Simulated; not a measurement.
YOF (R-3m, No. 166, 6 atoms in the cell; start mp-3637) was calculated with PBEsol (PAW).

Run with plane-wave cutoff 520 eV, 10×10×10 k mesh, Fermi–Dirac smearing 0.01 eV, scalar-relativistic PAW data made under PBE.

Cell (relaxed at this level):

```
YFO
1.0
    1.88711     1.08952     6.27275
   -1.88711     1.08952     6.27275
    0.00000    -2.17905     6.27275
Y O F
2 2 2
Cartesian
  0.00000   0.00000  13.94944
  0.00000   0.00000   4.86881
  0.00000   0.00000  11.69590
  0.00000   0.00000   7.12235
  0.00000   0.00000   2.44926
  0.00000   0.00000  16.36898
```

Q: Predict the band gap, Γ–Γ gap and bulk modulus.

A: 
* **band gap**: 5.02 eV (on the SCF k mesh)
* **Γ–Γ gap**: 5.69 eV
* **bulk modulus**: 144 GPa

Note: the relaxation could not lower the start's symmetry, so the cell can be a saddle point above a distorted one; the bulk modulus is −V dP/dV from two relaxed cells at ±2 % in volume.

Spin–orbit coupling is not included.

Static lattice: no zero-point or thermal effects.

A start named mp-… is a Materials Project structure, which need not be a measured phase.

The program is an electronic-structure code.
